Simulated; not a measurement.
The starting structures come from a database of crystals and need not be the phases stable at ambient conditions.

Given:

```xyz
12
Lattice="3.3880 0.0000 0.0000 0.0000 6.5892 0.0000 0.0000 0.0000 5.6327" Properties=species:S:1:pos:R:3 pbc="T T T"
Zr     2.5410     5.8748     4.2332
Zr     0.8470     0.7144     1.3995
Zr     0.8470     2.5802     4.2159
Zr     2.5410     4.0090     1.4169
O      0.8470     4.3439     5.5089
O      2.5410     2.2453     0.1238
O      2.5410     1.0493     2.9402
O      0.8470     5.5400     2.6926
O      0.8470     0.5041     4.8483
O      2.5410     6.0851     0.7844
O      2.5410     3.7987     3.6008
O      0.8470     2.7905     2.0320
```

Space group of this cell: Pnma. The cell is taken as given; by r2SCAN its mean pressure is -9.0 GPa.

These are r2SCAN (plane waves, PAW) values and carry that method's errors.

The current runs along the normal of the first two printed vectors; no spin-orbit coupling. Scaled by the factor s: all lengths (ions clamped). Meshes 10×6×6 and 10×6 across the current in all rows.

| s | mean pressure (GPa) | band gap (eV) |
|---|---|---|
| 0.98 | 7.7 | 3.52 |
| 1.00 | -9.0 | 3.37 |
| 1.02 | -21.6 | ? |

**Question.** Take the slope of the band gap against ln s from the two given rows, extrapolate to s = 1.02, and say what the run there gives.

**Answer.** Slope = (3.52 − 3.37) / ln 0.98 = -7.42 eV. The line gives 3.37 + (-7.42) × ln 1.02 = 3.22 eV. The run gives 3.21 eV, 0.01 eV under the line.
